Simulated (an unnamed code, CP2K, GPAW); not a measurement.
YGa (P1, 4 atoms in the cell) computed with different codes at matched settings

Self-consistent single point, at a second geometry (atoms moved at random). First geometry:

```yaml
crystal:
  lattice:
    - [2.19303, -5.49162, 0.00000]
    - [2.19303, 5.49162, 0.00000]
    - [0.00000, 0.00000, 4.11452]
  atoms:
    - { symbol: Y, position: [0.86093, 0.13907, 0.75000] }
    - { symbol: Y, position: [0.13907, 0.86093, 0.25000] }
    - { symbol: Ga, position: [0.57424, 0.42576, 0.75000] }
    - { symbol: Ga, position: [0.42576, 0.57424, 0.25000] }
```

Second geometry:
```yaml
crystal:
  lattice:
    - [2.19303, -5.49162, 0.00000]
    - [2.19303, 5.49162, 0.00000]
    - [0.00000, 0.00000, 4.11452]
  atoms:
    - { symbol: Y, position: [0.85584, 0.12374, 0.74164] }
    - { symbol: Y, position: [0.14497, 0.86846, 0.25949] }
    - { symbol: Ga, position: [0.58168, 0.43515, 0.74717] }
    - { symbol: Ga, position: [0.41751, 0.57265, 0.25170] }
```

Shared settings, as the unnamed code writes them: kpoints.mp_grid.grid = 6 6 6; scf.occupations.method = fermi_dirac; scf.occupations.width = 0.1 eV. Potentials and cutoffs stand in the table.

| code | model | ΔF from the first geometry (meV/atom) | pressure (GPa) | largest force (eV/Å) | cutoff |
|---|---|---|---|---|---|
| CP2K | LDA (Pade form), GPW, DZVP-MOLOPT-SR-GTH basis, GTH-PADE potentials (GTH_POTENTIALS) | 4.5 | -6.44 | 0.314 | grid 600 Ry |
| GPAW | LDA (Perdew-Wang 92), GPAW PAW datasets LDA (gpaw-data 1.0.1) | 4.4 | -6.00 | 0.318 | 550 eV |
| unnamed code | LDA (PW92), PAW files made with PBE | 4.7 | -6.22 | 0.312 | 420 eV |

Size of the force on each atom (eV/Å): Sizes of forces hide their directions.

```json
[
 {"code": "CP2K", "Y1": "0.314", "Y2": "0.212", "Ga3": "0.209", "Ga4": "0.153"},
 {"code": "GPAW", "Y1": "0.318", "Y2": "0.213", "Ga3": "0.238", "Ga4": "0.150"},
 {"code": "unnamed code", "Y1": "0.312", "Y2": "0.215", "Ga3": "0.196", "Ga4": "0.178"}
]
```

The spread over the programs that give each value: ΔF from the first geometry within 0.3 meV/atom; pressure within 0.44 GPa; largest force within 0.006 eV/Å.

CP2K uses small atom-centred bases, whose incompleteness enters pressures, forces and empty levels differently from a plane-wave cutoff. The unnamed code's pressure is given at a fixed set of plane waves, as the other plane-wave codes print theirs.

The starting cell comes from a database of computed structures (which also holds hypothetical and non-ambient phases and stackings), without a prior relaxation at this level. Its lattice was rescaled by a random factor within 2.5 % of one. For this run, on top of that: atoms moved at random.

Keys are those of the unnamed code.
